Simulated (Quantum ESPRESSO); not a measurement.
## Refining one setting for SiP₂ (Pa-3, 12 atoms in the cell)

```xyz
12
Lattice="5.6394 0.0000 0.0000 0.0000 5.6394 0.0000 0.0000 0.0000 5.6394" Properties=species:S:1:pos:R:3 pbc="T T T"
Si     0.0000     2.8197     2.8197
Si     2.8197     2.8197     0.0000
Si     2.8197     0.0000     2.8197
Si     0.0000     0.0000     0.0000
P      3.4304     3.4304     3.4304
P      2.2090     2.2090     2.2090
P      5.0287     2.2090     0.6107
P      0.6107     3.4304     5.0287
P      0.6107     5.0287     2.2090
P      5.0287     0.6107     3.4304
P      2.2090     0.6107     5.0287
P      3.4304     5.0287     0.6107
```

Level of theory: PBEsol, PseudoDojo standard norm-conserving (PBESOL) pseudopotentials (plane waves; Quantum ESPRESSO).

The starting cell comes from a database of computed structures (which also holds hypothetical and non-ambient phases and stackings), without a prior relaxation at this level. Its lattice was rescaled by a random factor within 2.5 % of one. In the base run, with a pressure of about 4 GPa the cell is away from its equilibrium volume at this level. The run gives no clean gap (levels at the Fermi energy touch, overlap or are partly filled at this smearing), which alone does not show that the compound is a metal.

Held fixed: ecutwfc = 45 Ry; occupations = smearing; smearing = gaussian; degauss = 0.0099958 Ry; potentials = {Si: Si.upf, P: P.upf}; conv_thr = 1e-08 Ry.

ΔF is the free energy per atom less that of the last row (automatic 12 12 12 0 0 0).

The series runs over K_POINTS = automatic 1 1 1 0 0 0; automatic 2 2 2 0 0 0; automatic 3 3 3 0 0 0; automatic 4 4 4 0 0 0; automatic 5 5 5 0 0 0; automatic 6 6 6 0 0 0; automatic 7 7 7 0 0 0; automatic 8 8 8 0 0 0; automatic 9 9 9 0 0 0; automatic 12 12 12 0 0 0.

Q: From which setting on does the pressure stay within 1 GPa of the last one?

A: From K_POINTS = automatic 2 2 2 0 0 0 on; the one before it is off by 11 GPa. The value it settles on is 4.1 GPa at this level of theory and with the other settings as held.

```json
[
 {"K_POINTS": "automatic 1 1 1 0 0 0", "ΔF (meV/atom)": "-370.2", "pressure (GPa)": "-6.86", "largest force (eV/Å)": "3.092", "k-points": "1", "plane waves": "6187"},
 {"K_POINTS": "automatic 2 2 2 0 0 0", "ΔF (meV/atom)": "-33.2", "pressure (GPa)": "4.05", "largest force (eV/Å)": "0.198", "k-points": "4", "plane waves": "6187"},
 {"K_POINTS": "automatic 3 3 3 0 0 0", "ΔF (meV/atom)": "0.10", "pressure (GPa)": "4.07", "largest force (eV/Å)": "0.319", "k-points": "4", "plane waves": "6191"},
 {"K_POINTS": "automatic 4 4 4 0 0 0", "ΔF (meV/atom)": "-3.2", "pressure (GPa)": "4.12", "largest force (eV/Å)": "0.490", "k-points": "11", "plane waves": "6198"},
 {"K_POINTS": "automatic 5 5 5 0 0 0", "ΔF (meV/atom)": "-3.6", "pressure (GPa)": "4.10", "largest force (eV/Å)": "0.465", "k-points": "11", "plane waves": "6194"},
 {"K_POINTS": "automatic 6 6 6 0 0 0", "ΔF (meV/atom)": "-0.31", "pressure (GPa)": "4.15", "largest force (eV/Å)": "0.474", "k-points": "24", "plane waves": "6191"},
 {"K_POINTS": "automatic 7 7 7 0 0 0", "ΔF (meV/atom)": "-0.65", "pressure (GPa)": "4.13", "largest force (eV/Å)": "0.486", "k-points": "24", "plane waves": "6187"},
 {"K_POINTS": "automatic 8 8 8 0 0 0", "ΔF (meV/atom)": "-0.62", "pressure (GPa)": "4.11", "largest force (eV/Å)": "0.486", "k-points": "45", "plane waves": "6198"},
 {"K_POINTS": "automatic 9 9 9 0 0 0", "ΔF (meV/atom)": "0.15", "pressure (GPa)": "4.12", "largest force (eV/Å)": "0.484", "k-points": "45", "plane waves": "6191"},
 {"K_POINTS": "automatic 12 12 12 0 0 0", "ΔF (meV/atom)": "0.00", "pressure (GPa)": "4.11", "largest force (eV/Å)": "0.480", "k-points": "119", "plane waves": "6198"}
]
```
